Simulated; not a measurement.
Start from TiTe2 in the CdI2 type structure (space group P-3m1, No. 164; a = 3.6178 Å, c = 6.2248 Å; layered, stacked along the Cartesian z axis).

It is then changed as follows: full substitution Te → Co; the structure is relaxed again.

Levels (PAW): PBEsol-D3(BJ) (420 eV, scalar-relativistic without spin-orbit coupling); r2SCAN (500 eV, no spin-orbit coupling).

The geometry is relaxed with PBEsol-D3(BJ).

| Property | Value |
|---|---|
| PBEsol-D3(BJ) largest site moment | 1.2 μB |
| PBEsol-D3(BJ) magnetic state | ferromagnetic |

What does r2SCAN give at this geometry for the largest site moment and magnetic state?

The largest site moment grows by 0.5 μB to 1.7 μB; the magnetic state stays ferromagnetic.

The magnetic state is the one reached from the starting moments; the real material's order can differ, and small cells can't hold many antiferromagnetic ones. Single points use the geometry relaxed with PBEsol-D3(BJ). No phonon test of stability was made. As relaxed here, TiCo2 is a hypothetical phase, not in the database extracts checked. Spin-polarised in the final run: PBEsol-D3(BJ) TiCo2 and r2SCAN TiCo2; the other runs are not. On relaxing, TiCo2 collapsed from the layered parent structure into a close-packed metal, with 12 neighbours around each atom. The r2SCAN run has no dispersion term.
